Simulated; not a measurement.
## One hop of the Ta vacancy in TaRh3 (Pm-3m), neutral cell

Defect migration in TaRh3 (Pm-3m): Ta vacancy, neutral cell. Calculation: PBE, PAW (plane waves to 420 eV).

32-site cell at the relaxed PBE lattice, a 2×2×2 k-point mesh shifted by half a step, smearing 0.10 eV, spin-restricted, no finite-size correction. Static, classical nuclei. Spin-orbit coupling is left out. Forms of the defect that were not tried may lie lower.

Barriers: single points on a 4×4×4 k-point mesh shifted by half a step at the bands' geometries (they differ from the bands' own by up to 0.33 eV, and are uncertain by about as much).

```json
[
 {"Route": "one Rh neighbour of the other sublattice jumps into the vacancy and becomes an antisite", "Start site over the lowest site run (eV)": "0.00", "Hop (Å)": "2.66", "Forward barrier (eV)": "2.32", "Backward barrier (eV)": "1.12", "Neighbours at the start": "8 Rh at 2.75; 3 Ta at 2.75 Å", "Neighbours at the saddle": "4 Rh at 2.52, 2 Rh at 2.99; 2 Ta at 3.06 Å", "Saddle order": "not checked, on a symmetry element", "Forward, on the band's own sampling (eV)": "1.99"}
]
```

Paths come from climbing-image nudged elastic band runs.  A band can be held on a symmetry element, so unchecked saddle points there may be too high.

The whole set of runs took roughly 1.1 core-hours.
